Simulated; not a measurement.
# A computed series for Pd: response to strain

Base system: Pd in the fcc (Cu type) structure (space group Fm-3m, No. 225).

```yaml
crystal:
  lattice:
    - [0.00000, 1.97138, 1.97138]
    - [1.97138, 0.00000, 1.97138]
    - [1.97138, 1.97138, 0.00000]
  atoms:
    - { symbol: Pd, position: [0.00000, 0.00000, 0.00000] }
```

Cartesian axes are those of the cell as printed.

Strains are applied to the cell and any free atomic positions relax; under biaxial strain the out-of-plane vector relaxes too.

Computed with PBE, PAW, 420 eV (spin-orbit coupling left out).

Candidates:
(a) isotropic strain +2.93 %
(b) uniaxial strain ε_xx = −3.00 %
(c) biaxial strain −1.19 %, plane normal [111], relaxed out of plane
(d) biaxial strain −0.52 %, plane normal [001], relaxed out of plane
(e) isotropic strain +3.16 %

Notes on the quantities. energy relative to the base: free energy F.

### Question
Order them by energy relative to the base, highest first.

### Answer
(e) isotropic strain +3.16 % (+63 meV/atom), (a) isotropic strain +2.93 % (+54 meV/atom), (b) uniaxial strain ε_xx = −3.00 % (+9.1 meV/atom), (c) biaxial strain −1.19 %, plane normal [111], relaxed out of plane (+3.7 meV/atom), (d) biaxial strain −0.52 %, plane normal [001], relaxed out of plane (+0.3 meV/atom)

Without a gap, meshes like the base's 20×20×20 leave anisotropic stresses uncertain by several tenths of a GPa, and small strain energies with them. Stability against distortions was not tested. The final runs are not spin-polarised. Pd lies near a magnetic instability that expansion can trigger; it was not tested.
